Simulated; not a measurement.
# What isotropic strain −0.89 % does to VIr3

Base system: VIr$_{3}$ (space group P6_3/mmc, No. 194; a = 5.4015 Å, c = 4.3100 Å; a cell from a computed database, its experimental status unchecked).

Now apply this change: an isotropic linear strain of −0.89 %, atoms relaxed at fixed cell.

All numbers come from PBEsol (PAW; 420 eV plane waves; no SOC). Γ-centred 10×10×11 mesh, Fermi–Dirac width 0.05 eV.

| quantity | base | changed | shift |
|---|---|---|---|
| volume per atom | 13.61 Å³ | 13.25 Å³ | -0.36 Å³ |
| space group | P6_3/mmc (No. 194) | P6_3/mmc (No. 194) | – |
| energy relative to the base (free energy F) | 0 meV/atom | +11 meV/atom | +11 meV/atom |
| pressure (mean of the normal stresses, compression positive) | 0.0 GPa | 10.1 GPa | +10.1 GPa |
| band gap | zero | zero | – |

No phonon test of stability was made. Starting moments died away, wholly or in part, for the base; another magnetic solution may exist. All final runs are without spin polarisation.
